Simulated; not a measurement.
The reference is KMgF3 in the cubic perovskite structure (space group Pm-3m, No. 221; a = 3.991 Å). Axes: x, y, z lie along the cube axes.

Level of theory: PBEsol (plane waves to 420 eV, PAW, no SOC).

Strains are applied to the cell and any free atomic positions relax; under biaxial strain the out-of-plane vector relaxes too.

One change was made to it. Results:

The shortest interatomic distance decreases by 0.024 Å to 1.972 Å; the energy rises by 1.9 meV/atom; the electron mass is still 0.51 mₑ (at Γ); the band gap goes up by 0.11 eV (7.12 eV → 7.23 eV).

Q: Which of these changes matches the shifts?
(A) biaxial strain −3.00 %, plane normal [001], relaxed out of plane
(B) biaxial strain −1.80 %, plane normal [001], relaxed out of plane
(C) biaxial strain −0.60 %, plane normal [001], relaxed out of plane
(D) biaxial strain −1.20 %, plane normal [001], relaxed out of plane

A: D, biaxial strain −1.20 %, plane normal [001], relaxed out of plane. For comparison, the band gap in the other runs: biaxial strain −3.00 %, plane normal [001], relaxed out of plane gives 7.39 eV; biaxial strain −1.80 %, plane normal [001], relaxed out of plane gives 7.28 eV; biaxial strain −0.60 %, plane normal [001], relaxed out of plane gives 7.17 eV.

Effective masses come from finite differences of ±0.01 Å⁻¹. Stability against distortions was not tested.

The program is an electronic-structure code.
